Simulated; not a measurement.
Data:

End structure of F on monolayer 1H WS2, one in a 3x3 cell, started at the site 'over W at depth 1.6 Å':

```
CELL_PARAMETERS angstrom
      9.56220     0.00000     0.00000
     -4.78110     8.28111     0.00000
      0.00000     0.00000    22.50000
ATOMIC_POSITIONS crystal
  W  0.11064 0.22241 0.50041
  W  0.11065 0.55491 0.50040
  W  0.11126 0.88897 0.50023
  W  0.44430 0.22222 0.50023
  W  0.44444 0.55556 0.50000
  W  0.44429 0.88874 0.50023
  W  0.77750 0.22210 0.50015
  W  0.77766 0.55538 0.49999
  W  0.77767 0.88897 0.49999
  S  0.22241 0.11078 0.57018
  S  0.21936 0.44305 0.56868
  S  0.22238 0.77828 0.57017
  S  0.55546 0.11106 0.57007
  S  0.55605 0.44434 0.56996
  S  0.55606 0.77838 0.56995
  S  0.88769 0.11023 0.57005
  S  0.88771 0.44416 0.57004
  S  0.88864 0.77766 0.56991
  S  0.22214 0.11123 0.43047
  S  0.22177 0.44420 0.42986
  S  0.22214 0.77760 0.43047
  S  0.55518 0.11093 0.43037
  S  0.55524 0.44425 0.43022
  S  0.55524 0.77765 0.43022
  S  0.88889 0.11141 0.43026
  S  0.88886 0.44416 0.43026
  S  0.88913 0.77791 0.43027
  F  0.15266 0.41020 0.64910
```

Model: 28-atom slab, 2x2x1 mesh, Fermi-Dirac 0.01 eV, dipole correction, single point; no symmetry held, on the structure that PBE left; spin-polarised, ending with about 1.0 μB a cell; orders that need a larger cell were not tried, no spin-orbit, no U, no dispersion correction. The program's check for a lower electronic state was not made. At the end it is bonded to S. In PBE it is, or lies within 0.03 eV of, the lowest of the starts that converged; the order may differ at this level.

A negative adsorption energy means that the adsorbate is more stable on the surface than in its reference.

Question: Estimate the change of the step from the bottom to the top vacuum level, against the clean slab that r2SCAN, at the PBE geometry returns for this input.

Answer: 0.64 eV

Question: What adsorption energy against ½ F2(g) at the same level does r2SCAN, at the PBE geometry give?

Answer: -0.38 eV
